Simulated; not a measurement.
CsCl-type TiCo, treated with LDA (plane waves, PAW).

Numerical settings: plane-wave cutoff 520 eV, 22×22×22 k mesh, Fermi–Dirac smearing of width 0.034 eV (set automatically), no spin polarisation, scalar-relativistic PAW data made under PBE.

Computed at the level's own relaxed cell.

Elastic tensor (GPa, Voigt notation, ions relaxed):

```
  252.6   190.4   190.4     0.0     0.0     0.0
  190.4   252.6   190.4     0.0     0.0     0.0
  190.4   190.4   252.6     0.0     0.0     0.0
    0.0     0.0     0.0    60.3     0.0     0.0
    0.0     0.0     0.0     0.0    60.3     0.0
    0.0     0.0     0.0     0.0     0.0    60.3
```

Worked from these constants: the tetragonal shear constant is C′ = (C11 − C12)/2 = 31.1 GPa against C44 = 60.3 GPa, so the tetragonal shear is the softer. The Zener ratio C44/C′ is 1.94 (1 for an isotropic solid), and the Cauchy pressure C12 − C44 is 130.1 GPa. With C11 + 2C12 = 633.4 GPa all three Born conditions hold; they don't test modes at the zone boundary.

Computed values are for the static lattice.

The program is a quantum-chemistry and plane-wave code.
